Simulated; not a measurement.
ZrS2: biaxial strain +2.00 %, plane normal [001], relaxed out of plane

Start from ZrS2 in the CdI2 type structure (space group P-3m1, No. 164; a = 3.578 Å, c = 5.540 Å; layered, stacked along the Cartesian z axis). Axes: x lies along a and z along c of the hexagonal cell.

One thing is altered: tensile biaxial strain of 2.00 % in the plane normal to [001], as in epitaxy on a mismatched substrate; the out-of-plane cell vector and the atoms relax.

Computed with PBEsol-D3(BJ), PAW, 420 eV (spin-orbit coupling left out). k-mesh 11×11×6 (Γ-centred); smearing 0.05 eV (Fermi–Dirac).

```csv
quantity,base,changed,shift
volume per atom,20.48 Å³,21.14 Å³,+0.66 Å³
space group,P-3m1 (No. 164),P-3m1 (No. 164),–
shortest interatomic distance,253.4 pm,254.7 pm,+1.40 pm
band gap,0.29 eV,0.45 eV,+0.154 eV
gap character,"indirect, Γ → L","indirect, Γ → L",–
smallest direct gap,1.22 eV,1.11 eV,-0.11 eV
width of the top valence band,2.29 eV,2.29 eV,+0.006 eV
hole mass,"0.17 mₑ along c, 2.1 mₑ across (at Γ)","0.20 mₑ out of plane, 1.8 mₑ in plane (at Γ)",–
"valence-band top at Γ (three highest levels, from the VBM)","0.00, -0.35, -0.35 eV","0.00, -0.49, -0.49 eV",–
out-of-plane strain,–,-0.77 %,–
ratio −ε⊥/ε∥,–,0.38,–
```

Cost of the whole job for the changed cell (relaxation, final SCF and bands): around 30 core-seconds (rough).

Effective masses come from finite differences of ±0.01 Å⁻¹. Whether these cells are dynamically stable was not tested. A zero or small gap of ZrS2 can be the functional's error rather than a property of the material.
